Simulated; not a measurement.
Cell and atoms of molten In$_{9}$Ga$_{9}$Zn$_{9}$O$_{35}$F$_{2}$: The frame is taken from the liquid, at a set temperature of 2300 K (mean kinetic temperature of the stretch 2491 K), run with the CHGNet potential and a short-range wall. O and F atoms were pushed apart under 1.9 Å during the dynamics, to hinder bonds among them. The volume is set by the preparation, not predicted. It is a model cell: composition and starting density were chosen by hand, and all elements were melted together. Levels lie close to the Fermi energy in this frame, and no moments were tried. The stretch lasted under a few ps.

```
Ga9In9Zn9F2O35
1.0
    9.31744     0.00000     0.00000
    0.00000     9.31744     0.00000
    0.00000     0.00000     9.31744
In Ga Zn O F
9 9 9 35 2
Direct
  0.04269   0.27856   0.93129
  0.56692   0.45838   0.46885
  0.12014   0.18732   0.41945
  0.72800   0.18998   0.29763
  0.77364   0.93297   0.81350
  0.21098   0.85491   0.39833
  0.91249   0.58615   0.35371
  0.73887   0.48446   0.12329
  0.10111   0.70712   0.96515
  0.71095   0.33840   0.84976
  0.89874   0.91746   0.15496
  0.93027   0.93537   0.50322
  0.47500   0.21335   0.96841
  0.41250   0.85220   0.85505
  0.43434   0.59772   0.16370
  0.37187   0.44193   0.79337
  0.24420   0.04138   0.08153
  0.60828   0.82287   0.44801
  0.40376   0.25216   0.26572
  0.52198   0.11687   0.68537
  0.55394   0.90083   0.09623
  0.35957   0.68771   0.61365
  0.17631   0.41110   0.16687
  0.14417   0.03022   0.73314
  0.76393   0.62130   0.72188
  0.89553   0.34414   0.60304
  0.07922   0.56288   0.65664
  0.08578   0.90924   0.08567
  0.53985   0.28750   0.80708
  0.69572   0.29268   0.06407
  0.82320   0.46690   0.92998
  0.48199   0.68976   0.78225
  0.90556   0.53880   0.57319
  0.75961   0.85993   0.02355
  0.42268   0.42690   0.98920
  0.53683   0.22857   0.40566
  0.76979   0.91087   0.59607
  0.65077   0.66011   0.54434
  0.24536   0.85219   0.73315
  0.01929   0.20239   0.73572
  0.71194   0.91649   0.28620
  0.18418   0.48069   0.87317
  0.53963   0.02709   0.88353
  0.63529   0.63723   0.19759
  0.39758   0.43787   0.27046
  0.45620   0.07920   0.14236
  0.37754   0.79779   0.06888
  0.81301   0.14807   0.91417
  0.92488   0.82267   0.33917
  0.24795   0.04927   0.31448
  0.09617   0.61562   0.16276
  0.92551   0.73445   0.81025
  0.50412   0.93522   0.57939
  0.67748   0.30469   0.62668
  0.10709   0.97681   0.54319
  0.15400   0.64753   0.47344
  0.28031   0.09660   0.88899
  0.90311   0.12424   0.42634
  0.35140   0.49462   0.59685
  0.15195   0.22892   0.10458
  0.76980   0.42329   0.33516
  0.39816   0.71488   0.33078
  0.11587   0.38873   0.42594
  0.29421   0.24557   0.59415
```

Calculation: PBE, scalar-relativistic without spin-orbit coupling (plane waves to 420 eV, PAW). Sampling: the zone centre alone; Fermi-Dirac width 0.1 eV; no spin polarisation. One k-point is coarse where levels lie close to the Fermi energy, as here: forces can move by some tenths of an eV/Å on a denser mesh.

What static pressure (without the ions' kinetic part) does the frame have on this sampling and cutoff?

7.48 GPa

Give the DFT forces beside those of the CHGNet potential, and the mean absolute difference of the components.


```
atom     Fx     Fy     Fz  Fx CHGNet  Fy CHGNet  Fz CHGNet
----  -----  -----  -----  ---------  ---------  ---------
In1   -1.49   0.84  -1.68      -1.62       0.31      -1.46
In2   -1.07  -0.82   0.58      -1.04      -0.89       0.60
In3    0.87  -2.86   1.46       0.77      -2.66       1.48
In4   -0.81  -1.38   0.10      -0.92      -1.23      -0.07
In5    0.23   0.83   1.28       0.29       0.89       1.33
In6    2.18  -3.72  -1.44       1.92      -4.07      -1.24
In7    2.91   2.60   0.42       2.90       2.45       0.16
In8    0.86   0.73  -0.87       0.72       0.94      -0.60
In9   -0.20  -0.04  -1.57      -0.21       0.17      -1.10
Ga10   3.04  -2.54  -0.86       2.86      -2.80      -0.90
Ga11  -1.75  -1.03   0.50      -1.53      -1.18       0.35
Ga12  -2.57   0.14  -0.84      -2.58      -0.16      -0.89
Ga13  -1.07  -1.93   3.56      -0.70      -1.56       2.74
Ga14  -0.85   1.25   0.29      -0.88       1.14       0.14
Ga15   0.15   1.94  -0.33       0.43       1.87      -0.21
Ga16  -0.02   1.04  -0.32       0.34       0.81      -0.25
Ga17   0.61  -0.64   1.26       0.34      -0.59       0.93
Ga18  -0.33   2.01  -0.57      -0.43       1.85      -0.50
Zn19  -0.19  -3.81  -0.68       0.02      -4.00      -0.66
Zn20  -0.14  -0.53  -2.56      -0.10      -0.22      -2.43
Zn21   2.31  -0.24   1.31       2.23      -0.32       1.33
Zn22  -0.33   2.21  -0.50      -0.55       2.76      -0.66
Zn23   0.81   3.47   0.86       0.67       3.45       0.90
Zn24   1.02   0.90   1.03       0.95       0.87       1.11
Zn25   0.23   0.88   0.04       0.10       0.94      -0.13
Zn26  -1.11  -3.04   0.40      -0.99      -2.94       0.48
Zn27   2.64   1.09   1.00       2.49       0.95       0.95
O28   -0.16   0.62  -0.38      -0.01       0.62      -0.42
O29   -4.84   0.29  -1.31      -4.81       0.15      -0.94
O30   -2.64  -3.97   1.63      -2.79      -4.07       2.00
O31    2.84   2.08  -2.93       2.73       2.32      -3.14
O32    1.22  -1.64   0.44       1.19      -1.67       0.88
O33   -1.22  -0.11   0.35      -1.19       0.09       0.27
O34    0.26   0.12   0.15       0.27       0.26       0.03
O35    0.18   0.16   0.96       0.08       0.06       1.11
O36    1.67   0.13   0.93       1.70       0.23       0.54
O37   -0.32  -0.19   0.95      -0.27      -0.14       0.80
O38   -0.01  -1.94  -0.41       0.04      -2.05      -0.42
O39    0.62  -1.65   1.63       0.43      -1.74       1.54
O40   -0.56   0.28  -2.11      -0.25       0.55      -2.21
O41   -2.43   1.90   0.05      -2.81       1.99       0.08
O42   -1.97   0.56  -1.33      -2.22       0.61      -1.43
O43    0.80  -2.47  -1.03       0.55      -2.30      -0.82
O44   -2.61   2.63   0.82      -2.15       2.26       0.64
O45   -1.15   1.98   0.48      -1.29       2.14       0.39
O46   -1.26   2.39  -1.05      -1.26       2.67      -0.95
O47   -0.57  -0.55  -1.91      -0.50      -0.50      -2.19
O48    1.26   0.21  -1.30       1.14       0.13      -1.11
O49    2.18  -1.56  -0.26       2.61      -1.31      -0.02
O50    0.30   0.78  -2.06       0.39       0.92      -2.05
O51   -0.53  -2.43   1.02      -0.57      -2.38       0.62
O52    0.51   0.12  -0.15       0.65       0.05      -0.17
O53   -1.15   0.09  -0.28      -1.03       0.11      -0.50
O54    3.42   1.33  -0.69       3.28       1.22      -0.52
O55    0.62   1.21   0.53       0.59       1.05       0.61
O56   -0.61   1.23   0.61      -0.89       1.60       0.66
O57   -0.44   0.60   0.86      -0.26       0.51       1.11
O58    0.04   1.42  -0.76       0.02       1.39      -0.60
O59    1.36  -1.70   1.10       1.49      -2.01       1.26
O60   -0.25  -0.75   1.84       0.07      -0.89       1.57
O61    0.28  -1.43   0.68       0.16      -1.44       0.97
O62    0.36   1.69   1.79       0.51       1.66       1.73
F63   -0.77   2.81  -0.80      -0.66       2.66      -0.61
F64   -0.40  -1.55   0.07      -0.40      -1.51      -0.08
```
(forces in eV/Å)
Mean absolute difference 0.154 eV/Å against an r.m.s. DFT component of 1.49 eV/Å.
